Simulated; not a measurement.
# PBE against PBEsol: NaCl, Na → Al

Base system: NaCl in the rock salt structure (space group Fm-3m, No. 225; a = 5.6958 Å).

(Cell as relaxed with PBE.)

Levels (PAW): PBE (420 eV, without spin-orbit coupling); PBEsol (420 eV, no SOC).

Each level relaxes its own structure.

| base | PBE | PBEsol |
|---|---|---|
| volume per atom | 23.10 Å³ | 21.98 Å³ |
| lattice parameter a | 5.696 Å | 5.602 Å |
| band gap | 5.00 eV | 5.01 eV |

Modification: Al takes the place of Na on all its sites; the structure is relaxed again.

```
quantity                 PBE   PBEsol
-------------------  -------  -------
lattice parameter a  6.091 Å  5.926 Å
```

PBE's lattice parameter a lies 0.165 Å above PBEsol's (2.8 %). Neither level is exact; PBEsol is the comparison here, not a measurement.

Whether these cells are dynamically stable was not tested. As relaxed here, AlCl is a hypothetical phase, not in the database extracts checked. All final runs are without spin polarisation.
